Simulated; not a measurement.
## Worked sum: formation energy of the neutral H_i in BP (zinc blende, F-43m)

Subject: the formation energy of the neutral H_i in BP (zinc blende, F-43m). Reaction: 32 BP (zinc blende) + 1/2 H2 (gas) → cell A.

A: a supercell of 64 sites of BP (zinc blende, F-43m) with H off the lattice sites (4 P at 1.96–1.99 Å and 6 B at 2.28–2.30 Å); an odd number of electrons; spin state with PBE: net moment 1.0 μB a cell.

The program with PAW potentials; structures come from PBE relaxations, nuclei static, no net charge. The program runs with its default PAW set. Larger cells are relaxed from a start prepared with the learned potential CHGNet, on a coarser mesh till forces fall under 0.03 eV/Å, which some starts already meet. A dispersion term (D3(BJ), or D4 for r2SCAN) was computed beside these levels and is taken off wherever the name lacks it. Space groups of crystals are read within 0.01 Å. Spin states are those reached from the starting moments, not proven ground states. Mesh and cell size may move defect energies by 0.1 eV or more. The value holds for H at the tetrahedral site among four P; other sites, such as the bond centre, are not compared here and may lie lower. It also holds only for the reservoirs listed; other chemical potentials shift it.

Total energies of the cells in eV, at zero smearing width. They compare only within one column; the weights balance every element.

| cell | atoms | weight | PBE |
|---|---|---|---|
| A: BP:H_i | 65 | +1 | -29211.39658 |
| BP (zinc blende) | 64 | −1 | -29198.31033 |
| H2 (gas) | 2 | −1/2 | -31.74439 |

PBE: (-29211.39658) − (-29198.31033) − 1/2 × (-31.74439) = 2.786 eV.
